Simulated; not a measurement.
Data:

End structure of the (210) surface of RuAl in its 1x1 cell (cut with top plane Al, bottom plane Ru), outermost plane spacing 0.67 Å in the ideal cut:

```yaml
crystal:
  lattice:
    - [3.00360, 0.00000, 0.00000]
    - [0.00000, 6.71626, 0.00000]
    - [0.00000, 0.00000, 26.50000]
  atoms:
    - { symbol: Ru, position: [0.50000, 0.28735, 0.31715] }
    - { symbol: Al, position: [0.00000, 0.60485, 0.33695] }
    - { symbol: Ru, position: [0.50000, 0.91805, 0.35746] }
    - { symbol: Al, position: [0.00000, 0.20564, 0.39064] }
    - { symbol: Ru, position: [0.50000, 0.50633, 0.41126] }
    - { symbol: Al, position: [0.00000, 0.80649, 0.43446] }
    - { symbol: Ru, position: [0.50000, 0.10040, 0.46353] }
    - { symbol: Al, position: [0.00000, 0.40414, 0.48737] }
    - { symbol: Ru, position: [0.50000, 0.70322, 0.51124] }
    - { symbol: Al, position: [0.00000, 0.99818, 0.53931] }
    - { symbol: Ru, position: [0.50000, 0.29902, 0.56204] }
    - { symbol: Al, position: [0.00000, 0.59998, 0.58704] }
    - { symbol: Ru, position: [0.50000, 0.90405, 0.61661] }
    - { symbol: Al, position: [0.00000, 0.19974, 0.63798] }
    - { symbol: Ru, position: [0.50000, 0.49111, 0.66263] }
    - { symbol: Al, position: [0.00000, 0.77146, 0.68434] }
```

Set-up: 16 atoms, Al8Ru8, 10.1 Å thick at the start (thin: gaps and levels are the slab's own); mesh 12x6x1; 0.1 eV smearing; dipole correction on; all atoms relaxed; held to the start's symmetry, so lower structures may exist; no spin, no spin-orbit, no U.

**Question.** What surface energy (mean of two unlike faces) does the program with PBE give?

**Answer.** 2.50 J/m²

**Question.** What work function of the top face does PBE give?

**Answer.** 4.27 eV
